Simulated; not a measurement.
# CsPbCl3: biaxial strain −0.56 %, plane normal [001], relaxed out of plane

Take CsPbCl$_{3}$ in the cubic perovskite structure (space group Pm-3m, No. 221; a = 5.7357 Å) as the base. Axes: x, y, z lie along the cube axes.

One thing is altered: biaxial strain −0.56 %, plane normal [001], relaxed out of plane (Cartesian); in-plane vectors clamped, the third vector and the atoms free.

All numbers come from PBE, PAW, 420 eV (no SOC), earlier PAW set. Settings: 6×6×6 k-points, 0.05 eV Fermi–Dirac smearing.

| quantity | base | changed | shift |
|---|---|---|---|
| volume per atom | 37.74 Å³ | 37.39 Å³ | -0.35 Å³ |
| space group | Pm-3m (No. 221) | P4/mmm (No. 123) | – |
| shortest interatomic distance | 2.868 Å | 2.852 Å | -0.016 Å |
| energy relative to the base (free energy F) | 0 meV/atom | +0.4 meV/atom | +0.4 meV/atom |
| pressure (mean of the normal stresses, compression positive) | 0.00 GPa | 0.21 GPa | +0.21 GPa |
| band gap | 2.22 eV | 2.15 eV | -0.07 eV |
| gap character | – | direct at A | – |
| electron mass | – | 0.12 mₑ out of plane, 0.91 mₑ in plane (at R) | – |
| hole mass | 0.22 mₑ (at R) | 0.22 mₑ out of plane, 0.21 mₑ in plane (at R) | – |
| valley order (the lowest conduction-band minima on the path, energy above the VBM, named in the base's zone) | R along ⟨111⟩ 2.22 eV; Γ 3.68 eV | R along [111] 2.15 eV; Γ 3.63 eV | – |
| out-of-plane strain | – | +0.19 % | – |
| mean in-plane stress (compression positive) | – | +0.3 GPa | – |

With Pb present, leaving out spin-orbit coupling can change the band edges. Masses are band curvatures over ±0.01 Å⁻¹ around the edge. Stability against distortions was not tested. Many cubic perovskites are stable only at high temperature; tilts and polar distortions were not tested. This is not the structure that CsPbCl3 has at room temperature and ambient pressure. k-point labels follow each cell's own Brillouin zone.
